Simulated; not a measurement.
Starting geometry of a relaxation of a model of amorphous C₁₂₈, as a relaxation without the moments of this run left it. It is a model cell: composition and starting density were chosen by hand, and all elements were melted together.

```
C
1.0
   10.54970     0.18191    -0.02620
    0.18191    10.29945     0.13272
   -0.02620     0.13272    10.29278
C
128
Direct
  0.21798   0.45544   0.12475
  0.64851   0.34305   0.46873
  0.78966   0.94544   0.36695
  0.05209   0.68570   0.49954
  0.38373   0.02257   0.79106
  0.27625   0.89158   0.17868
  0.31459   0.21982   0.38006
  0.47929   0.51438   0.46495
  0.80947   0.17104   0.44286
  0.54360   0.40539   0.52826
  0.98370   0.56805   0.42186
  0.38234   0.83349   0.11898
  0.82723   0.71105   0.33273
  0.83257   0.84076   0.28275
  0.27023   0.43477   0.90416
  0.32898   0.36910   0.80117
  0.93007   0.07859   0.68001
  0.47583   0.15887   0.23931
  0.74242   0.97184   0.10011
  0.96027   0.19885   0.25274
  0.04872   0.64573   0.05820
  0.79402   0.37951   0.82306
  0.82026   0.78856   0.71485
  0.60342   0.77972   0.74340
  0.97455   0.77440   0.54744
  0.88776   0.98799   0.57709
  0.88779   0.33764   0.04259
  0.61113   0.29419   0.72567
  0.83741   0.44970   0.10470
  0.34452   0.54835   0.65461
  0.71241   0.66700   0.09359
  0.56765   0.94423   0.42730
  0.21744   0.40143   0.25849
  0.20679   0.99002   0.10185
  0.47383   0.74325   0.17924
  0.44899   0.01020   0.43934
  0.59116   0.47578   0.27051
  0.29940   0.38700   0.02881
  0.65341   0.00467   0.20039
  0.08511   0.88239   0.75078
  0.04787   0.16386   0.05034
  0.24327   0.01183   0.96941
  0.86410   0.57021   0.50461
  0.00829   0.28433   0.83349
  0.25309   0.84963   0.31114
  0.72380   0.53628   0.08918
  0.50042   0.55386   0.33487
  0.08916   0.75300   0.82368
  0.51080   0.36823   0.65389
  0.43242   0.67296   0.28698
  0.04878   0.43663   0.46105
  0.99515   0.40142   0.59516
  0.89171   0.84927   0.60740
  0.41450   0.12085   0.36219
  0.72222   0.23668   0.52645
  0.79876   0.47864   0.71950
  0.68040   0.39485   0.34673
  0.58774   0.45790   0.90447
  0.83950   0.03093   0.46243
  0.22416   0.61733   0.67718
  0.11303   0.04691   0.39377
  0.77927   0.06050   0.86382
  0.53357   0.42560   0.03252
  0.54837   0.87622   0.66013
  0.53167   0.77409   0.97085
  0.01032   0.72221   0.93777
  0.44180   0.95746   0.67469
  0.28847   0.66156   0.46649
  0.58023   0.72691   0.09066
  0.77781   0.67190   0.45519
  0.70239   0.05142   0.98006
  0.33915   0.23085   0.79010
  0.88328   0.75063   0.94826
  0.86461   0.47083   0.23742
  0.59117   0.12907   0.02374
  0.42933   0.31800   0.05033
  0.82268   0.86547   0.14587
  0.49364   0.20062   0.96041
  0.15527   0.55987   0.04414
  0.68674   0.73893   0.53388
  0.98364   0.98011   0.78313
  0.56796   0.10092   0.16023
  0.05605   0.09669   0.27236
  0.86203   0.24287   0.33910
  0.89901   0.33913   0.90055
  0.19716   0.55298   0.91089
  0.41951   0.85757   0.98766
  0.25191   0.92027   0.54265
  0.19351   0.93333   0.40776
  0.95865   0.24132   0.11696
  0.08046   0.18628   0.91651
  0.18229   0.66819   0.55034
  0.79627   0.13264   0.74122
  0.83673   0.82650   0.84045
  0.66120   0.96578   0.33179
  0.32066   0.31112   0.27183
  0.35067   0.94843   0.91283
  0.60263   0.84972   0.52872
  0.65592   0.35221   0.83835
  0.37209   0.96540   0.55097
  0.80797   0.36722   0.31146
  0.43739   0.15850   0.84272
  0.70748   0.70650   0.67552
  0.12691   0.14423   0.50993
  0.16981   0.64161   0.80171
  0.57759   0.71441   0.85820
  0.41619   0.27188   0.18740
  0.38230   0.57943   0.52884
  0.40171   0.43464   0.71019
  0.60488   0.47233   0.12952
  0.31927   0.72732   0.35042
  0.70576   0.57516   0.73656
  0.14337   0.37362   0.38831
  0.88602   0.48803   0.61457
  0.25811   0.11612   0.75701
  0.02688   0.29731   0.68963
  0.95310   0.65948   0.14857
  0.16270   0.94021   0.65399
  0.04279   0.16605   0.63273
  0.83846   0.73673   0.08203
  0.10693   0.07252   0.14238
  0.70708   0.21127   0.66355
  0.62071   0.57814   0.84653
  0.20041   0.24935   0.44308
  0.18479   0.10518   0.88212
  0.91507   0.60124   0.27876
  0.16331   0.08766   0.64652
  0.87831   0.95775   0.85599
```

Level of theory: PBE-D3(BJ), scalar-relativistic without spin-orbit coupling (plane waves to 420 eV, PAW). Sampling: one k-point at (1/4, 1/4, 1/4); Fermi-Dirac width 0.01 eV; collinear spin, started from moments on atoms (at the end a net moment of 0.0 μB, with unpaired spins of both signs, a broken-symmetry state; no other order was tried). One k-point is coarse where levels lie close to the Fermi energy, as here: forces can move by some tenths of an eV/Å on a denser mesh. The cell may change its volume and shape.

Bonds are counted up to C-C 1.78 Å.

**Question.** What does the relaxation do?

**Answer.** The energy falls by 0 meV/atom in 6 steps, and the largest force component goes from 0.39 to 0.014 eV/Å. The run converged. The volume changes by +0.1 %, to 1118.5 Å³ (the energy change holds a step of up to some meV/atom where a fresh plane-wave basis is taken at the new cell). Stress components of up to 0.0 GPa stay. Mean coordination at one set of cut-offs (metal atoms count anions alone where O, N, F or Cl are present): C 3.08 to 3.08.
